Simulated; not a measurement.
The parent structure is LiF in the rock salt structure (space group Fm-3m, No. 225; a = 4.068 Å). Axes: x, y, z lie along the cube axes.

Method: PBE, PAW, cutoff 420 eV, no SOC.

Strains are applied to the cell and any free atomic positions relax; under biaxial strain the out-of-plane vector relaxes too.

One change was made to it. Results:

```csv
quantity,base,after
electron mass,0.86 mₑ (at Γ),0.88 mₑ (at Γ)
band gap,8.83 eV,9.03 eV
```

Problem. What was done to the base?
(A) biaxial strain −2.08 %, plane normal [111], relaxed out of plane
(B) biaxial strain −1.67 %, plane normal [111], relaxed out of plane
(C) biaxial strain +0.42 %, plane normal [111], relaxed out of plane
(D) biaxial strain +0.83 %, plane normal [111], relaxed out of plane

Solution. B, biaxial strain −1.67 %, plane normal [111], relaxed out of plane. For comparison, the band gap in the other runs: biaxial strain +0.83 %, plane normal [111], relaxed out of plane gives 8.68 eV; biaxial strain +0.42 %, plane normal [111], relaxed out of plane gives 8.75 eV; biaxial strain −2.08 %, plane normal [111], relaxed out of plane gives 9.07 eV.

Masses are band curvatures over ±0.01 Å⁻¹ around the edge. No phonon test of stability was made.
